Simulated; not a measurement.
System: Li₂ZrO₃ (C2/c, No. 15). Method: PBE (PAW).

Settings: plane-wave cutoff 500 eV, scalar-relativistic PAW data made under PBE.

Computed at the level's own relaxed cell.

Problem. What does this level give for the volume per atom?

Solution. 
* **volume per atom**: 10.38 Å³/atom

The computed numbers hold no vibrational or temperature effects.

The program is a code for electronic structure.
